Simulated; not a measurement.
Response to strain in Ni3Sn

The parent structure is Ni3Sn (space group P6_3/mmc, No. 194; a = 5.231 Å, c = 4.193 Å; non-magnetic). Axes: x lies along a and z along c of the hexagonal cell.

Strains are applied to the cell and any free atomic positions relax; under biaxial strain the out-of-plane vector relaxes too.

All numbers come from PBEsol, without spin-orbit coupling.

Notes on the quantities. pressure: mean of the normal stresses, compression positive.

```json
[
 {"case": "base", "pressure": "0.0 GPa", "volume per atom": "12.42 Å³", "space group": "P6_3/mmc (No. 194)"},
 {"case": "biaxial strain −4.32 %, plane normal [001], relaxed out of plane", "pressure": "13.0 GPa", "volume per atom": "11.76 Å³", "space group": "P6_3/mmc (No. 194)"},
 {"case": "biaxial strain −0.91 %, plane normal [001], relaxed out of plane", "pressure": "2.2 GPa", "volume per atom": "12.28 Å³", "space group": "P6_3/mmc (No. 194)"},
 {"case": "uniaxial strain ε_xx = +4.10 %", "pressure": "-6.6 GPa", "volume per atom": "12.93 Å³", "space group": "Cmcm (No. 63)"}
]
```

Without a gap, meshes like the base's 10×10×11 leave anisotropic stresses uncertain by several tenths of a GPa, and small strain energies with them. Whether these cells are dynamically stable was not tested. Seeded moments were not kept for the base. The final runs are not spin-polarised.
